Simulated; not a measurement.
We look at the energy of cell A over P (black phosphorus) and Ga (Cmce) and Si (diamond). Reaction: 10 P (black phosphorus) + 10 Ga (Cmce) + 20 Si (diamond) → cell A. Negative: the products are lower in energy. The value is per atom of the right-hand side.

Cell A: a periodic stack of composition Ga10Si20P10, 3.26 g/cm³, strained in plane, with a, b and their angle held at those of Si (diamond, Fd-3m); spin state with PBE: run without spin, k-point mesh 5×9×2.
```yaml
crystal:
  lattice:
    - [7.66708, 0.00000, 0.00004]
    - [0.00000, 3.83354, 0.00000]
    - [0.00014, 0.00000, 27.16894]
  atoms:
    - { symbol: Si, position: [0.99929, 0.00000, 0.00257] }
    - { symbol: Si, position: [0.25056, 0.00000, 0.05043] }
    - { symbol: Si, position: [0.25378, 0.50000, 0.10025] }
    - { symbol: Si, position: [0.00142, 0.50000, 0.14937] }
    - { symbol: Si, position: [0.00191, 0.00000, 0.19948] }
    - { symbol: Si, position: [0.24866, 0.00000, 0.25104] }
    - { symbol: Si, position: [0.24904, 0.50000, 0.30122] }
    - { symbol: Si, position: [0.99485, 0.50000, 0.34990] }
    - { symbol: Si, position: [0.99924, 0.00000, 0.39942] }
    - { symbol: Ga, position: [0.25068, 0.00000, 0.44988] }
    - { symbol: P, position: [0.25080, 0.50000, 0.50014] }
    - { symbol: Ga, position: [0.00150, 0.50000, 0.54859] }
    - { symbol: P, position: [0.99617, 0.00000, 0.59882] }
    - { symbol: Ga, position: [0.24847, 0.00000, 0.64847] }
    - { symbol: P, position: [0.24759, 0.50000, 0.69917] }
    - { symbol: Ga, position: [0.00125, 0.50000, 0.75129] }
    - { symbol: P, position: [0.00081, 0.00000, 0.80231] }
    - { symbol: Ga, position: [0.25605, 0.00000, 0.85091] }
    - { symbol: P, position: [0.25556, 0.50000, 0.90154] }
    - { symbol: Ga, position: [0.99933, 0.50000, 0.95279] }
    - { symbol: Si, position: [0.50068, 0.00000, 0.99991] }
    - { symbol: Si, position: [0.74944, 0.00000, 0.05108] }
    - { symbol: Si, position: [0.74634, 0.50000, 0.10108] }
    - { symbol: Si, position: [0.49864, 0.50000, 0.15143] }
    - { symbol: Si, position: [0.49818, 0.00000, 0.20097] }
    - { symbol: Si, position: [0.75140, 0.00000, 0.24897] }
    - { symbol: Si, position: [0.75111, 0.50000, 0.29835] }
    - { symbol: Si, position: [0.50522, 0.50000, 0.34926] }
    - { symbol: Si, position: [0.50084, 0.00000, 0.39885] }
    - { symbol: Si, position: [0.74943, 0.00000, 0.44728] }
    - { symbol: P, position: [0.74934, 0.50000, 0.49675] }
    - { symbol: Ga, position: [0.49857, 0.50000, 0.54928] }
    - { symbol: P, position: [0.50368, 0.00000, 0.59971] }
    - { symbol: Ga, position: [0.75145, 0.00000, 0.65045] }
    - { symbol: P, position: [0.75227, 0.50000, 0.70059] }
    - { symbol: Ga, position: [0.49862, 0.50000, 0.74878] }
    - { symbol: P, position: [0.49897, 0.00000, 0.79870] }
    - { symbol: Ga, position: [0.74381, 0.00000, 0.85034] }
    - { symbol: P, position: [0.74443, 0.50000, 0.90103] }
    - { symbol: Si, position: [0.50061, 0.50000, 0.94960] }
```

Reference: P (black phosphorus, Cmce), 4 atoms in the cell, k-point mesh 10×8×10 on the run's own vectors. Conventional cell: a = 3.3227 Å, b = 10.1944 Å, c = 4.1607 Å, α = 90.00°, β = 90.00°, γ = 90.00°.

Reference: Ga (Cmce), 4 atoms in the cell, k-point mesh 16×16×14 on the run's own vectors. Conventional cell: a = 4.512 Å, b = 7.630 Å, c = 4.507 Å, α = 90.00°, β = 90.00°, γ = 90.00°.

Reference: Si (diamond, Fd-3m), 4 atoms in the cell, the relaxed perfect crystal repeated, atoms not moved again, k-point mesh 5×9×13 on the run's own vectors.

Computed with an electronic-structure code (plane waves, PAW), the program's default PAW set, cutoff 420 eV, 500 eV for r2SCAN. The structures are at rest with PBE+D3(BJ), within the held lattices; other levels are single points on them. Neutral cells; Fermi-Dirac smearing of at most 0.10 eV in the solids, energies taken to zero width. The lattices are those relaxed with PBE+D3(BJ) or held as stated, so at other levels the solids can be strained, which adds to the spread. Larger cells are relaxed from a start prepared with the learned potential CHGNet, on a coarser mesh till forces fall under 0.03 eV/Å, which some starts already meet. A dispersion term (D3(BJ), or D4 for r2SCAN) was computed beside these levels and is taken off wherever the name lacks it. Static lattices, no vibrational contributions. Cells are local rest points, mostly with their start's symmetry. No correction for cell size. Cell A has symmetry Pm within 0.02 Å and got no random move, so less symmetric positions, which may lie lower, weren't tried.

Problem. Predict the value from r2SCAN+D4.

Solution. -241 meV/atom, for 10 P (black phosphorus) + 10 Ga (Cmce) + 20 Si (diamond) → cell A.

Problem. List the value at the remaining levels and say how far they part.

Solution. 
| Level | value (meV/atom) | less r2SCAN+D4 |
|---|---|---|
| PBE | -196 | 45 |
| PBE+D3(BJ) | -182 | 59 |
| r2SCAN | -246 | -5 |

The levels shown span 64 meV/atom, from r2SCAN (-246) to PBE+D3(BJ) (-182).

The program is a code for electronic structure.
